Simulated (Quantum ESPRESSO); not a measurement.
Input and output of a self-consistent single point for HfS₂ (P-3m1, 3 atoms in the cell) (Quantum ESPRESSO).

Method: PBE, PSlibrary PAW (PBE) pseudopotentials (plane waves; Quantum ESPRESSO).

The change in words: lattice scaled by 0.98. Reference geometry:
```xyz
3
Lattice="3.6171 0.0000 0.0000 -1.8085 3.1325 0.0000 0.0000 0.0000 6.0180" Properties=species:S:1:pos:R:3 pbc="T T T"
Hf     0.0000     0.0000     0.0000
S      1.8085     1.0442     4.5975
S      0.0000     2.0883     1.4206
```

Reference input (self-consistent single point, DFT, PBE, plane waves, PSlibrary PAW (PBE) pseudopotentials): ecutwfc = 55 Ry; ecutrho = 330 Ry; occupations = fixed; potentials = {Hf: Hf.pbe-spn-kjpaw_psl.1.0.0.UPF, S: S.pbe-n-kjpaw_psl.1.0.0.UPF}; K_POINTS = automatic 7 7 4 0 0 0; nbnd = 20; conv_thr = 1e-10 Ry; mixing_beta = 0.7. This run's input differs from it in these lines:

```diff
@@ -25,5 +25,5 @@
 CELL_PARAMETERS {angstrom}
-   3.617093832     0.000000000     0.000000000
-  -1.808546916     3.132495146     0.000000000
-   0.000000000     0.000000000     6.018016000
+   3.544751837     0.000000000     0.000000000
+  -1.772375919     3.069845141     0.000000000
+   0.000000000     0.000000000     5.897656000
 ATOMIC_POSITIONS {crystal}
```

Log, with long lists cut:

```
     Self-consistent Calculation

     iteration #  1     ecut=    55.00 Ry     beta= 0.70

     Threshold (ethr) on eigenvalues was too large:
     Diagonalizing with lowered threshold

     total energy              =    -829.08911308 Ry
     estimated scf accuracy    <       0.18640565 Ry

     iteration #  2     ecut=    55.00 Ry     beta= 0.70

     total energy              =    -829.12102831 Ry
     estimated scf accuracy    <       0.09519741 Ry

     iteration #  3     ecut=    55.00 Ry     beta= 0.70

     total energy              =    -829.14421566 Ry
     estimated scf accuracy    <       0.03387598 Ry

   [... 6 blocks of this kind left out ...]

     iteration # 10     ecut=    55.00 Ry     beta= 0.70

     total energy              =    -829.15020992 Ry
     estimated scf accuracy    <          3.3E-10 Ry

     iteration # 11     ecut=    55.00 Ry     beta= 0.70
     End of self-consistent calculation

     highest occupied, lowest unoccupied level (ev):     7.6770    8.8903

!    total energy              =    -829.15020992 Ry
     estimated scf accuracy    <          1.2E-12 Ry

     convergence has been achieved in  11 iterations

     Forces acting on atoms (cartesian axes, Ry/au):

     atom    1 type  1   force =     0.00000000    0.00000000    0.00000000
     atom    2 type  2   force =    -0.00000000   -0.00000000   -0.04179397
     atom    3 type  2   force =     0.00000000   -0.00000000    0.04179397

     Total force =     0.059106     Total SCF correction =     0.000003

          total   stress  (Ry/bohr**3)                   (kbar)     P=       93.05
   0.00064880   0.00000000   0.00000000           95.44        0.00        0.00
   0.00000000   0.00064880   0.00000000            0.00       95.44        0.00
   0.00000000   0.00000000   0.00060002            0.00        0.00       88.27

   JOB DONE.
```

The run converged in 11 iterations. Against the reference run the free energy rises by 48.3 meV/atom, the pressure goes from 2.34 to 9.30 GPa, the largest force goes from 0.253 to 1.075 eV/Å and the gap on the mesh goes from 1.284 to 1.213 eV. The 7 × 7 × 4 mesh misses the zone-boundary points M and L, near which HfS₂ has its conduction-band minimum, so both gaps are upper bounds and their small change is only indicative.

The starting cell comes from a database of computed structures (which also holds hypothetical and non-ambient phases and stackings), without a prior relaxation at this level. Its lattice was rescaled by a random factor within 2.5 % of one. For this run, on top of that: lattice scaled by 0.98. Spin-orbit coupling is off. With a pressure of about 9 GPa the cell is away from its equilibrium volume at this level. Forces in this geometry exceed 1 eV/Å.

Cost on one core of a shared machine: roughly 40 s.
